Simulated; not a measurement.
A set of cells, compared by their size of the site moment on Mn.

Cell A: a supercell of 72 sites of SiC (4H, P6₃mc) with Mn on a Si site (4 C at 1.95 Å); an odd number of electrons, k-point mesh 3×3×2.
```xyz
72
Lattice="9.2823 0.0000 0.0000 -4.6411 8.0387 0.0000 0.0000 0.0000 10.1293" Properties=species:S:1:pos:R:3 pbc="T T T"
Si     1.5470     0.8892     9.5013
Si    -0.0072     1.7875     4.4289
Si    -0.0002     0.0001     6.9670
Si     0.0002    -0.0001     1.9022
C      1.5470     0.8880     7.6000
C     -0.0020     1.7839     2.5277
C     -0.0003     0.0002     5.0679
C     -0.0006     0.0004     0.0053
Si    -0.0010     3.5722     9.5030
Si    -1.5497     4.4592     4.4289
Si    -1.5476     2.6792     6.9676
Si    -1.5480     2.6790     1.9015
C     -0.0016     3.5718     7.5989
C     -1.5502     4.4654     2.5277
C     -1.5497     2.6781     5.0689
C     -1.5481     2.6790     0.0040
Si    -1.5505     6.2543     9.5013
Si    -3.0941     7.1455     4.4328
Si    -3.0941     5.3589     6.9670
Si    -3.0941     5.3593     1.9022
C     -1.5515     6.2549     7.6000
C     -3.0941     7.1455     2.5280
C     -3.0941     5.3587     5.0679
C     -3.0941     5.3584     0.0053
Si     4.6410     0.8931     9.4990
Si     3.1013     1.7875     4.4289
Si     3.0943     0.0001     6.9670
Si     3.0939    -0.0001     1.9022
C      4.6410     0.8931     7.5944
C      3.0961     1.7839     2.5277
C      3.0944     0.0002     5.0679
C      3.0947     0.0004     0.0053
Si     3.0951     3.5722     9.5030
Mn     1.5470     4.4659     4.4456
Si     1.5470     2.6808     6.9784
Si     1.5470     2.6710     1.9051
C      3.0957     3.5718     7.5989
C      1.5470     4.4659     2.4849
C      1.5470     2.6203     5.0870
C      1.5470     2.6765     0.0025
Si     1.5470     6.2535     9.5030
Si     0.0045     7.1512     4.4289
Si     0.0011     5.3585     6.9784
Si    -0.0074     5.3634     1.9051
C      1.5470     6.2542     7.5989
C     -0.0011     7.1485     2.5277
C     -0.0513     5.3888     5.0870
C     -0.0026     5.3607     0.0025
Si     7.7354     0.8931     9.4990
Si     6.1882     1.7864     4.4354
Si     6.1882     0.0006     6.9676
Si     6.1882     0.0011     1.9015
C      7.7353     0.8931     7.5944
C      6.1882     1.7864     2.5304
C      6.1882     0.0030     5.0689
C      6.1882     0.0012     0.0040
Si     6.1882     3.5729     9.4990
Si     4.6438     4.4592     4.4289
Si     4.6417     2.6792     6.9676
Si     4.6421     2.6790     1.9015
C      6.1882     3.5729     7.5944
C      4.6443     4.4654     2.5277
C      4.6438     2.6781     5.0689
C      4.6422     2.6790     0.0040
Si     4.6446     6.2543     9.5013
Si     3.0896     7.1512     4.4289
Si     3.0930     5.3585     6.9784
Si     3.1015     5.3634     1.9051
C      4.6456     6.2549     7.6000
C      3.0952     7.1485     2.5277
C      3.1454     5.3888     5.0870
C      3.0967     5.3607     0.0025
```

Cell B: a supercell of 72 sites of SiC (4H, P6₃mc) with Mn off the lattice sites (3 C at 1.97 Å and 6 Si at 2.23–2.36 Å); an odd number of electrons, k-point mesh 3×3×2.
```
CELL_PARAMETERS angstrom
      9.28229     0.00000     0.00000
     -4.64114     8.03870     0.00000
      0.00000     0.00000    10.12928
ATOMIC_POSITIONS crystal
  Si 0.22141 0.10958 0.93851
  Si 0.11084 0.22207 0.43894
  Si 0.00000 0.99998 0.68860
  Si 0.00056 0.99943 0.18927
  C  0.22179 0.11032 0.75112
  C  0.10856 0.22093 0.25100
  C  0.00005 0.99993 0.50118
  C  0.00006 0.99993 0.00183
  Si 0.22141 0.44513 0.93851
  Si 0.11117 0.55565 0.43902
  Si 0.00000 0.33331 0.68860
  Si 0.00056 0.33443 0.18927
  C  0.22179 0.44477 0.75112
  C  0.11154 0.55640 0.25127
  C  0.00005 0.33341 0.50118
  C  0.00006 0.33342 0.00183
  Si 0.22222 0.77776 0.93925
  Si 0.11117 0.88881 0.43902
  Si 0.00152 0.66741 0.69138
  Si 0.00278 0.66803 0.18823
  C  0.22222 0.77776 0.75323
  C  0.11154 0.88844 0.25127
  C  0.00454 0.66891 0.50531
  C  0.00064 0.66697 0.00114
  Si 0.55486 0.10957 0.93851
  Si 0.44007 0.21345 0.44566
  Si 0.33257 0.99846 0.69138
  Si 0.33195 0.99721 0.18823
  C  0.55521 0.11032 0.75113
  C  0.43736 0.20804 0.25224
  C  0.33107 0.99545 0.50531
  C  0.33302 0.99934 0.00114
  Si 0.55556 0.44443 0.94020
  Si 0.44007 0.55991 0.44565
  Si 0.33273 0.33301 0.69067
  Si 0.32344 0.32837 0.18212
  C  0.55556 0.44443 0.75161
  C  0.43736 0.56262 0.25225
  C  0.33088 0.33209 0.50346
  C  0.33187 0.33258 0.99839
  Si 0.55486 0.77858 0.93851
  Si 0.44433 0.88881 0.43902
  Si 0.33257 0.66741 0.69138
  Si 0.33195 0.66803 0.18823
  C  0.55521 0.77819 0.75112
  C  0.44359 0.88844 0.25127
  C  0.33107 0.66892 0.50531
  C  0.33301 0.66697 0.00114
  Si 0.88889 0.11109 0.93914
  Si 0.77792 0.22206 0.43894
  Si 0.66667 0.99998 0.68860
  Si 0.66556 0.99943 0.18927
  C  0.88889 0.11109 0.75082
  C  0.77905 0.22093 0.25100
  C  0.66657 0.99993 0.50118
  C  0.66656 0.99993 0.00183
  Si 0.89041 0.44513 0.93851
  Si 0.78653 0.55991 0.44566
  Si 0.66697 0.33301 0.69067
  Si 0.67161 0.32837 0.18212
  C  0.88967 0.44477 0.75113
  C  0.79194 0.56262 0.25224
  C  0.66790 0.33209 0.50346
  C  0.66740 0.33258 0.99839
  Si 0.89041 0.77858 0.93851
  Si 0.77792 0.88915 0.43894
  Si 0.66697 0.66725 0.69067
  Si 0.67162 0.67654 0.18212
  C  0.88967 0.77819 0.75112
  C  0.77905 0.89142 0.25100
  C  0.66789 0.66910 0.50346
  C  0.66740 0.66811 0.99839
  Mn 0.55556 0.44442 0.30199
```

Computed with an electronic-structure code (plane waves, PAW), its PAW set soft_1, cutoff 420 eV, 500 eV for r2SCAN. The structures are at rest with PBE, within the held lattices; other levels are single points on them. HSE06 runs on coarser k-point meshes. Some cells are metallic or hold partly filled levels, where a hybrid on a coarse mesh is less sure. Neutral cells; Fermi-Dirac smearing of at most 0.05 eV in the solids, energies taken to zero width. The lattices are those relaxed with PBE, so at other levels the solids can be strained, which adds to the spread. Larger cells are relaxed from a start prepared with the learned potential CHGNet, on a coarser mesh till forces fall under 0.03 eV/Å, which some starts already meet. Cells are local rest points, mostly with their start's symmetry. No search over spin orders was made beyond those shown. No correction for cell size. A dispersion term ran beside these levels; it doesn't touch the electrons. Spin density integrated in a sphere around each atom; mean over the atoms, with the range where they differ.

Question: Predict the size of the site moment on Mn (μB) of each cell with r2SCAN.

Answer: 
```
cell  r2SCAN
----  ------
A       2.62
B       2.04
```

With r2SCAN the value of A exceeds that of B by 0.58 μB.

Question: How do the other levels compare?

Answer: 
| cell | PBE | HSE06 |
|---|---|---|
| A | 2.33 | 2.96 |
| B | 1.82 | 2.34 |

With PBE the value of A exceeds that of B by 0.51 μB. With HSE06 the value of A exceeds that of B by 0.62 μB.

The program is an electronic-structure code.
